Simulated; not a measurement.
Starting geometry of a relaxation of a model of amorphous C₁₂₀B₁₂, as a machine-learned potential (CHGNet) and a short ab initio anneal left it, thermal displacements included (the thermostat lags, so the frame can be far hotter than the set 300 K). It is a model cell: composition and starting density were chosen by hand, and all elements were melted together.

```xyz
132
Lattice="10.2925 0.0000 0.0000 0.0000 10.2925 0.0000 0.0000 0.0000 10.2925" Properties=species:S:1:pos:R:3 pbc="T T T"
C      6.8790     8.2211     7.5712
C      2.7831     2.0761     7.8452
C      5.8414     1.4735     1.9739
C      9.9728     0.7371     2.2664
C      3.5707     1.0891     5.8678
C      6.6021     3.7646     4.6129
C      7.5516     3.1630     9.4987
C      7.0851     5.1262     0.6048
C      6.2327     0.2861     2.5329
C      6.7955     2.4037     2.3377
C      0.8738     2.1712     6.0373
C      8.8615     1.4918     1.4251
C      9.3981     2.6269     8.0237
C      1.9996     6.3114     6.9420
C      9.3711     7.6592     3.6576
C      1.1778     8.4396     4.8676
C      3.2517     8.8032     0.2831
C      0.8888     9.3353     7.1033
C      2.1164     4.8779     1.1712
C      8.6945     2.0811     6.6317
C      1.3833     2.4446     7.4202
C      0.4410     2.6443     8.5386
C      4.9352     6.3990     3.2472
C      0.6633     6.2211     2.3036
C      2.5066     6.6247     9.3565
C      9.8188     2.3685     5.5870
C      8.3416     7.0217     4.2821
C      2.4406     3.9074     2.0280
C      0.9891     8.2747     8.0179
C      0.7115     4.1654     4.1087
C      4.2200     8.5137     4.2344
C      8.1114     4.4120    10.0600
C      8.7784     3.5526     3.3954
C      3.7000     4.0967     6.2933
C      4.1740     8.3650     9.4449
C      1.9390     7.2317     8.0902
C      2.0275     5.3663     9.1050
C      7.4792     9.1022     3.3626
C      7.0309     5.4648     7.2969
C      7.8739     4.3090     7.0068
C      4.3669     3.4861     9.5328
C      5.9430     1.4339     5.2330
C      4.3264     1.7693     1.4469
C      8.2977    10.1811     5.6744
C      4.7834     3.8864     2.9605
C      8.7404     0.6633     6.7047
C      1.3329     7.1550     4.6828
C      6.0849     7.4394     5.4813
C      8.1232     8.9143     5.8141
C      8.9178     6.7314     0.7235
C      4.7620     6.0670     8.0601
C      9.9633     3.1941     4.2856
C      1.8831     4.4806    10.1748
C      5.9010     5.2944     8.2035
C      4.1773     8.8942     1.7880
C      4.7089     9.0270     6.7876
C      3.0278    10.1950     7.9135
C      8.6213     2.0203     9.2237
C      0.5703     1.9916     0.5377
C      5.4962     6.5250     1.9173
C      4.2665     5.1304     3.4755
C      4.0417     3.3567     1.7409
C     10.1441     9.8325     3.2515
C      3.3645     9.0530     2.9156
C      7.6530     6.4160     0.9867
C      4.7309     0.5576     5.3141
C      3.9737     6.8319     9.1493
C      6.3299     2.7609     9.0292
C      8.7634     4.9104     3.1762
C      1.6270     6.1468     1.2386
C      4.1392     0.6844     0.3526
C      8.1372     2.4745     2.4405
C      3.8321     2.1580     6.8885
C      8.9876     9.0355     8.0921
C      8.2700     8.1275     7.0751
C      0.8081     1.1925     1.7122
C      6.7865     8.6708     9.0406
C      6.0778     3.3874     3.3264
C      6.7021     7.1720     1.5606
C      7.9165     5.7309     3.9976
C      7.4441     8.0859     4.8029
C      8.9904     9.1129     3.4392
C      9.7272     6.0617    10.0244
C      3.1818    10.1295     0.9228
C      5.2437     0.3052     9.7955
C      1.2027     4.7163     5.4083
C      6.6104     5.9820     5.9632
C      1.8917     3.3804     3.2458
C      1.3274     3.0562     9.7435
C      7.6841     0.7411     9.1854
C      5.1567     7.4874     4.2594
C      1.5702     9.2544     5.9719
C      5.5146     9.1438     9.4344
C      5.6658     9.2697     1.8274
C      6.8799     5.1461     4.7751
C      8.7845     4.1352     8.0165
C      2.1651     9.6789     2.9741
C      1.7702     4.9322     7.8319
C      4.1972     9.4654     5.3683
C      2.0929     0.2828     1.8206
C      5.7534     8.1198     6.6731
C      7.3374     0.6979     4.9016
C      7.9126     9.7070     8.9850
C      1.9199     7.2960     0.1503
C      4.5357     4.0522     0.4810
C     10.2107     5.3255     3.2395
C      0.2640     6.7900     3.5720
C      7.0685     0.1431     3.5774
C      5.4012     3.8502     8.4610
C      2.4839     0.9555     8.4389
C      9.4537     1.8519     0.1486
C     10.0144     8.2776     8.8181
C      3.3304     1.2268     2.6338
C      1.1298     9.4648     3.7245
C      2.3166     2.1456     3.6554
C      6.8002     8.4611     2.1606
C      1.4314     6.0455     5.5581
C      6.2756     1.3031     9.3437
C      9.1688     4.8553     9.3618
C      6.0833     2.7955     5.7605
B      4.1879     9.3375     8.1149
B      3.9364     4.8236     5.0047
B      3.0500     2.5004     9.4103
B      5.1024     3.2398     6.8637
B      9.8166    10.1102     7.3769
B      1.9032     3.9310     6.6391
B     10.2728     7.5906    10.1405
B      7.4421     2.9161     6.3470
B      5.5616     5.2103     0.9224
B      2.2045     1.7458     5.1859
B      3.8031     5.4971     7.0036
B      2.8367    10.0062     5.9728
```

The numbers are results of PBE-D3(BJ), scalar-relativistic without spin-orbit coupling (plane waves to 420 eV, PAW), not measurements. Sampling: one k-point at (1/4, 1/4, 1/4); Fermi-Dirac width 0.05 eV; no spin polarisation. One k-point is coarse where levels lie close to the Fermi energy, as here: forces can move by some tenths of an eV/Å on a denser mesh. The cell may change its volume and shape.

Bonds are counted up to C-C 1.83 Å, C-B 1.92 Å, B-B 2.02 Å.

What does the relaxation do?

The energy falls by 291 meV/atom in 42 steps, and the largest force component goes from 7.87 to 0.028 eV/Å. The run converged. The volume changes by -0.8 %, to 1082.1 Å³ (the energy change holds a step of up to some meV/atom where a fresh plane-wave basis is taken at the new cell). Stress components of up to 0.0 GPa stay. Mean coordination at one set of cut-offs (metal atoms count anions alone where O, N, F or Cl are present): C 3.20 to 3.27, B 3.17 to 3.50.

How do the atoms move (Å, apart from the cell's own change and a common shift)?


| atom | dx | dy | dz |
|---|---|---|---|
| B121 | -0.72 | -0.82 | -0.31 |
| C71 | -0.40 | 0.03 | -0.78 |
| B131 | -0.32 | -0.47 | 0.47 |
| C110 | 0.61 | -0.37 | 0.00 |
| C86 | 0.57 | 0.13 | -0.40 |
| C43 | -0.15 | 0.24 | 0.60 |
| C56 | -0.19 | -0.46 | -0.14 |
| B122 | -0.49 | -0.11 | 0.01 |
| C11 | 0.38 | 0.28 | 0.03 |
| C12 | 0.15 | 0.18 | 0.38 |
| C76 | 0.17 | -0.23 | -0.33 |
| C60 | 0.20 | -0.33 | 0.21 |
| C51 | -0.26 | -0.22 | 0.27 |
| C26 | 0.30 | 0.29 | 0.07 |
| C57 | 0.00 | -0.27 | -0.33 |
| B129 | 0.30 | -0.20 | 0.23 |
| C111 | 0.05 | 0.23 | 0.35 |
| C75 | -0.18 | 0.34 | 0.15 |
| C113 | -0.34 | 0.18 | -0.14 |
| C50 | 0.15 | 0.32 | -0.21 |
| C83 | -0.15 | 0.27 | -0.26 |
| C20 | 0.33 | 0.20 | 0.05 |
| C61 | 0.08 | 0.00 | 0.36 |
| C3 | -0.32 | 0.06 | 0.18 |
| C77 | -0.16 | 0.29 | -0.15 |
| C89 | 0.20 | -0.30 | 0.04 |
| C58 | -0.01 | 0.15 | 0.31 |
| C92 | -0.15 | 0.21 | -0.23 |
| B128 | 0.27 | 0.16 | 0.13 |
| C98 | -0.01 | 0.12 | -0.31 |
| C5 | 0.00 | 0.30 | -0.12 |
| C36 | 0.07 | 0.20 | -0.24 |
| C9 | -0.32 | -0.04 | 0.01 |
| C10 | -0.18 | 0.09 | 0.25 |
| C96 | 0.27 | 0.15 | 0.07 |
| C18 | -0.23 | -0.03 | -0.20 |
| B126 | 0.04 | 0.05 | -0.30 |
| C105 | 0.20 | -0.05 | 0.22 |
| C21 | 0.12 | -0.26 | 0.07 |
| C84 | 0.00 | -0.13 | -0.27 |
| C46 | 0.22 | 0.17 | -0.11 |
| C17 | -0.06 | -0.29 | 0.03 |
| C53 | -0.11 | -0.20 | -0.18 |
| C37 | -0.18 | -0.14 | -0.17 |
| C74 | -0.03 | 0.17 | 0.22 |
| C13 | 0.13 | 0.20 | 0.15 |
| C22 | 0.25 | -0.11 | -0.07 |
| C55 | -0.10 | 0.13 | -0.22 |
| C8 | 0.20 | 0.18 | 0.00 |
| C102 | -0.23 | -0.13 | -0.07 |
| C40 | 0.05 | 0.07 | 0.25 |
| C119 | -0.07 | 0.25 | -0.04 |
| C30 | 0.16 | 0.04 | -0.20 |
| C68 | 0.02 | -0.03 | 0.25 |
| C82 | 0.06 | -0.16 | -0.19 |
| C117 | 0.15 | 0.18 | -0.10 |
| C7 | 0.04 | 0.02 | 0.25 |
| C29 | -0.17 | 0.02 | -0.18 |
| C109 | 0.01 | -0.16 | 0.19 |
| C114 | -0.04 | -0.07 | -0.23 |
| C79 | 0.02 | -0.03 | 0.24 |
| C39 | -0.22 | -0.10 | -0.04 |
| B123 | 0.14 | -0.14 | 0.14 |
| C95 | 0.17 | -0.06 | 0.15 |
| C65 | 0.14 | 0.19 | 0.00 |
| C41 | 0.02 | -0.01 | 0.23 |
| C25 | -0.16 | 0.04 | -0.17 |
| C47 | -0.20 | 0.06 | -0.10 |
| C116 | -0.19 | -0.01 | 0.13 |
| C19 | -0.07 | -0.06 | -0.21 |
| C72 | -0.11 | -0.07 | 0.19 |
| C62 | -0.05 | 0.14 | 0.17 |
| C63 | -0.06 | 0.08 | -0.19 |
| C33 | -0.01 | -0.16 | 0.15 |
| C120 | 0.15 | -0.05 | 0.15 |
| C97 | 0.08 | -0.10 | -0.17 |
| B127 | 0.20 | 0.08 | 0.04 |
| C44 | -0.12 | 0.17 | 0.05 |
| C100 | 0.17 | -0.01 | -0.13 |
| C45 | 0.03 | 0.09 | 0.19 |
| C16 | 0.02 | 0.12 | -0.17 |
| C85 | -0.06 | 0.05 | -0.19 |
| C107 | 0.02 | 0.03 | -0.20 |
| C90 | -0.02 | 0.13 | 0.16 |
| C2 | 0.12 | -0.09 | 0.14 |
| C108 | -0.15 | -0.13 | 0.02 |
| C6 | 0.04 | -0.04 | 0.19 |
| C15 | -0.03 | -0.05 | -0.18 |
| C54 | -0.11 | -0.16 | 0.02 |
| C1 | -0.11 | -0.06 | 0.13 |
| C42 | 0.07 | -0.10 | 0.13 |
| C93 | -0.15 | 0.10 | -0.02 |
| B132 | -0.03 | 0.17 | 0.03 |
| C115 | -0.08 | -0.03 | -0.15 |
| C14 | -0.15 | 0.03 | -0.09 |
| C69 | 0.09 | -0.07 | 0.13 |
| C106 | 0.14 | -0.05 | -0.09 |
| C64 | 0.10 | -0.13 | 0.01 |
| C112 | 0.12 | 0.10 | 0.04 |
| B130 | 0.02 | 0.03 | -0.16 |
| C103 | -0.08 | 0.11 | 0.09 |
| C88 | -0.04 | 0.04 | -0.15 |
| C101 | -0.02 | -0.16 | 0.00 |
| C27 | -0.06 | -0.02 | -0.14 |
| C91 | -0.15 | -0.03 | 0.00 |
| C32 | -0.10 | 0.12 | 0.01 |
| B124 | -0.01 | -0.05 | 0.14 |
| C24 | 0.09 | -0.04 | -0.11 |
| C34 | 0.06 | -0.11 | 0.08 |
| C59 | 0.12 | -0.04 | -0.08 |
| C78 | -0.03 | 0.06 | 0.13 |
| C48 | 0.04 | -0.10 | -0.08 |
| C4 | 0.11 | 0.07 | 0.00 |
| C80 | 0.08 | -0.10 | 0.01 |
| C94 | -0.10 | 0.01 | 0.09 |
| C73 | 0.00 | 0.13 | 0.00 |
| C52 | 0.00 | 0.04 | 0.12 |
| C66 | 0.02 | 0.12 | 0.03 |
| C23 | -0.04 | -0.09 | 0.06 |
| C35 | 0.00 | -0.11 | 0.01 |
| C28 | 0.09 | 0.02 | -0.03 |
| C38 | 0.05 | -0.07 | 0.01 |
| C70 | 0.07 | 0.04 | 0.01 |
| C31 | -0.03 | 0.03 | -0.07 |
| B125 | 0.03 | 0.07 | -0.01 |
| C104 | -0.02 | 0.04 | 0.05 |
| C81 | 0.02 | -0.05 | -0.04 |
| C99 | -0.06 | -0.03 | 0.02 |
| C49 | 0.02 | -0.04 | 0.04 |
| C67 | -0.02 | 0.00 | -0.06 |
| C118 | 0.00 | -0.03 | 0.04 |
| C87 | 0.00 | -0.04 | -0.03 |
